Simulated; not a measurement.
Cell and atoms of amorphous In9Ga9Zn9O41Ta2: The frame is taken from the quench, at a set temperature of 300 K (mean kinetic temperature of the stretch 332 K), run with the CHGNet potential and a short-range wall. O atoms were pushed apart under 1.9 Å during the dynamics, to hinder bonds among them. The volume is set by the preparation, not predicted. It is a model cell: composition and starting density were chosen by hand, and all elements were melted together. The stretch lasted under a few ps.

```xyz
70
Lattice="9.6089 0.0000 0.0000 0.0000 9.6089 0.0000 0.0000 0.0000 9.6089" Properties=species:S:1:pos:R:3 pbc="T T T"
In     3.9300     5.8796     8.1015
In     6.1098     3.0675     7.1837
In     9.1127     2.9248     9.4711
In     2.3327     2.5495     2.2260
In     3.3721     4.0179     4.9640
In     7.4023     9.4657     5.3044
In     7.9842     6.4668     2.2182
In     9.3409     5.0063     5.9703
In     0.4074     1.7893     5.8285
Ga     6.6558     6.0916     5.0542
Ga     1.7436     6.0433     3.5127
Ga     3.1931     8.9986     2.4368
Ga     4.0745     0.9555     9.0772
Ga     3.3312     0.8452     5.7372
Ga     7.8523     0.1239     8.2806
Ga     0.3626     8.9977     3.4461
Ga     7.4221     0.2947     1.7442
Ga     4.0694     7.3726     4.6851
Zn     1.2458     7.9924     6.4159
Zn     2.3715     3.4461     8.2776
Zn     7.5363     6.5000     8.0106
Zn     4.5254     5.6859     2.2695
Zn     1.3113     0.3362     0.0556
Zn     8.4576     3.5028     2.9579
Zn     5.5679     7.8705     0.6398
Zn     5.1525     1.6620     3.6335
Zn     5.2080     8.4070     7.0543
O      9.2826     0.9277     9.1403
O      2.5100     1.9375     0.0096
O      6.9915     4.5671     2.1655
O      1.6673     5.2029     5.1688
O      4.2587     0.3930     7.3887
O      4.0177     4.0963     7.1518
O      5.4551     7.0976     8.4504
O      1.7756     8.1208     9.5822
O      7.7827     8.2558     7.0574
O      7.2356     3.9362     8.9982
O      3.3302     7.2043     2.9335
O      1.6399     0.3440     2.3599
O      0.5644     3.4991     7.4438
O      8.7235     8.5617     2.1637
O      7.4718     1.4093     6.9782
O      2.7680     4.5827     2.9237
O      1.0704     7.6541     4.4770
O      8.6864     3.1975     4.9205
O      0.3599     6.5507     7.4962
O      4.9128     2.1175     5.4541
O      8.3443     6.0346     4.3338
O      0.6557     6.2007     1.9672
O      1.6813     0.3871     6.7080
O      7.0520     5.1088     6.6088
O      8.5068     6.6195     0.1227
O      5.2367     2.3837     8.9341
O      7.4486     2.0799     1.1443
O      4.8507     4.9733     0.4282
O      2.2239     2.2556     4.7345
O      4.5932     2.5671     2.0787
O      6.7707     9.3413     0.0436
O      4.9208     5.6017     4.4867
O      0.4145     3.1558     1.7026
O      2.1959     5.1468     9.1938
O      5.9722     7.1632     2.2572
O      6.5320     0.3296     3.3149
O      3.3374     7.3649     6.5142
O      3.7310     9.3147     4.3138
O      5.9549     7.8388     5.2536
O      9.1384     0.5595     4.5063
O      4.1653     9.3957     0.8799
Ta     0.8333     6.5319     9.5276
Ta     6.0026     3.4573     0.8570
```

All values below come from PBE, scalar-relativistic without spin-orbit coupling (plane waves to 420 eV, PAW). Sampling: the zone centre alone; Fermi-Dirac width 0.02 eV; no spin polarisation.

Problem. What static pressure (without the ions' kinetic part) does the frame have on this sampling and cutoff?

Solution. 2.21 GPa

Problem. Give the forces on the atoms.

Solution. 
```json
[
 {"atom": "In1", "Fx": "-0.72", "Fy": "0.14", "Fz": "0.23"},
 {"atom": "In2", "Fx": "0.11", "Fy": "0.33", "Fz": "-0.96"},
 {"atom": "In3", "Fx": "-0.54", "Fy": "0.91", "Fz": "-0.89"},
 {"atom": "In4", "Fx": "-0.03", "Fy": "0.69", "Fz": "-0.03"},
 {"atom": "In5", "Fx": "0.94", "Fy": "-0.08", "Fz": "1.09"},
 {"atom": "In6", "Fx": "-1.19", "Fy": "0.23", "Fz": "-0.65"},
 {"atom": "In7", "Fx": "0.28", "Fy": "1.00", "Fz": "-0.13"},
 {"atom": "In8", "Fx": "0.32", "Fy": "-0.80", "Fz": "0.33"},
 {"atom": "In9", "Fx": "-0.11", "Fy": "2.19", "Fz": "1.13"},
 {"atom": "Ga10", "Fx": "-0.40", "Fy": "-0.42", "Fz": "0.07"},
 {"atom": "Ga11", "Fx": "-1.51", "Fy": "0.93", "Fz": "-0.75"},
 {"atom": "Ga12", "Fx": "1.05", "Fy": "0.02", "Fz": "-0.14"},
 {"atom": "Ga13", "Fx": "0.19", "Fy": "0.63", "Fz": "1.03"},
 {"atom": "Ga14", "Fx": "-0.50", "Fy": "0.60", "Fz": "0.61"},
 {"atom": "Ga15", "Fx": "0.21", "Fy": "-0.39", "Fz": "-0.36"},
 {"atom": "Ga16", "Fx": "0.41", "Fy": "-0.76", "Fz": "-0.88"},
 {"atom": "Ga17", "Fx": "0.37", "Fy": "-0.38", "Fz": "-0.66"},
 {"atom": "Ga18", "Fx": "0.57", "Fy": "0.81", "Fz": "1.36"},
 {"atom": "Zn19", "Fx": "0.86", "Fy": "-0.07", "Fz": "0.16"},
 {"atom": "Zn20", "Fx": "-0.09", "Fy": "-0.49", "Fz": "-0.33"},
 {"atom": "Zn21", "Fx": "-0.42", "Fy": "-0.12", "Fz": "0.48"},
 {"atom": "Zn22", "Fx": "0.35", "Fy": "-0.13", "Fz": "-0.05"},
 {"atom": "Zn23", "Fx": "0.65", "Fy": "-0.31", "Fz": "0.33"},
 {"atom": "Zn24", "Fx": "0.68", "Fy": "-0.63", "Fz": "0.91"},
 {"atom": "Zn25", "Fx": "-0.18", "Fy": "0.61", "Fz": "-1.10"},
 {"atom": "Zn26", "Fx": "0.99", "Fy": "-0.71", "Fz": "-0.16"},
 {"atom": "Zn27", "Fx": "-0.17", "Fy": "-0.43", "Fz": "0.20"},
 {"atom": "O28", "Fx": "-0.42", "Fy": "-0.66", "Fz": "-0.70"},
 {"atom": "O29", "Fx": "-0.15", "Fy": "0.00", "Fz": "-0.31"},
 {"atom": "O30", "Fx": "0.44", "Fy": "-0.81", "Fz": "0.34"},
 {"atom": "O31", "Fx": "-0.16", "Fy": "0.10", "Fz": "0.38"},
 {"atom": "O32", "Fx": "0.27", "Fy": "-0.30", "Fz": "-0.82"},
 {"atom": "O33", "Fx": "-0.49", "Fy": "-0.90", "Fz": "-0.85"},
 {"atom": "O34", "Fx": "1.27", "Fy": "0.66", "Fz": "0.13"},
 {"atom": "O35", "Fx": "-0.41", "Fy": "-0.97", "Fz": "-0.19"},
 {"atom": "O36", "Fx": "0.36", "Fy": "1.15", "Fz": "0.55"},
 {"atom": "O37", "Fx": "0.84", "Fy": "0.00", "Fz": "-0.49"},
 {"atom": "O38", "Fx": "-0.76", "Fy": "-0.36", "Fz": "-0.23"},
 {"atom": "O39", "Fx": "-0.05", "Fy": "0.53", "Fz": "-0.38"},
 {"atom": "O40", "Fx": "-0.37", "Fy": "-1.00", "Fz": "0.50"},
 {"atom": "O41", "Fx": "-0.30", "Fy": "0.51", "Fz": "-0.09"},
 {"atom": "O42", "Fx": "0.03", "Fy": "-0.18", "Fz": "-0.85"},
 {"atom": "O43", "Fx": "1.49", "Fy": "-1.05", "Fz": "-0.59"},
 {"atom": "O44", "Fx": "0.09", "Fy": "0.46", "Fz": "-0.50"},
 {"atom": "O45", "Fx": "0.16", "Fy": "0.67", "Fz": "-0.59"},
 {"atom": "O46", "Fx": "0.13", "Fy": "0.09", "Fz": "0.83"},
 {"atom": "O47", "Fx": "-0.33", "Fy": "0.75", "Fz": "-0.01"},
 {"atom": "O48", "Fx": "-0.78", "Fy": "0.47", "Fz": "-0.50"},
 {"atom": "O49", "Fx": "-0.19", "Fy": "0.08", "Fz": "-1.13"},
 {"atom": "O50", "Fx": "-0.10", "Fy": "-0.60", "Fz": "-0.26"},
 {"atom": "O51", "Fx": "0.21", "Fy": "0.10", "Fz": "0.07"},
 {"atom": "O52", "Fx": "0.05", "Fy": "-0.46", "Fz": "-0.77"},
 {"atom": "O53", "Fx": "-0.15", "Fy": "-0.35", "Fz": "0.86"},
 {"atom": "O54", "Fx": "0.15", "Fy": "-0.05", "Fz": "1.47"},
 {"atom": "O55", "Fx": "0.21", "Fy": "-0.62", "Fz": "0.61"},
 {"atom": "O56", "Fx": "0.72", "Fy": "-0.56", "Fz": "-0.46"},
 {"atom": "O57", "Fx": "-0.02", "Fy": "0.18", "Fz": "-0.15"},
 {"atom": "O58", "Fx": "-0.42", "Fy": "-0.31", "Fz": "0.95"},
 {"atom": "O59", "Fx": "-0.45", "Fy": "-0.64", "Fz": "-0.15"},
 {"atom": "O60", "Fx": "-0.61", "Fy": "0.24", "Fz": "0.33"},
 {"atom": "O61", "Fx": "-0.80", "Fy": "1.52", "Fz": "0.45"},
 {"atom": "O62", "Fx": "0.35", "Fy": "-0.73", "Fz": "0.77"},
 {"atom": "O63", "Fx": "-0.50", "Fy": "0.64", "Fz": "1.32"},
 {"atom": "O64", "Fx": "0.35", "Fy": "-0.27", "Fz": "-0.70"},
 {"atom": "O65", "Fx": "0.22", "Fy": "0.01", "Fz": "-0.55"},
 {"atom": "O66", "Fx": "-0.52", "Fy": "0.23", "Fz": "0.14"},
 {"atom": "O67", "Fx": "-0.55", "Fy": "-0.52", "Fz": "-0.18"},
 {"atom": "O68", "Fx": "-0.14", "Fy": "-0.90", "Fz": "0.98"},
 {"atom": "Ta69", "Fx": "0.44", "Fy": "-0.14", "Fz": "0.15"},
 {"atom": "Ta70", "Fx": "-1.21", "Fy": "0.62", "Fz": "-0.25"}
]
```
(forces in eV/Å)
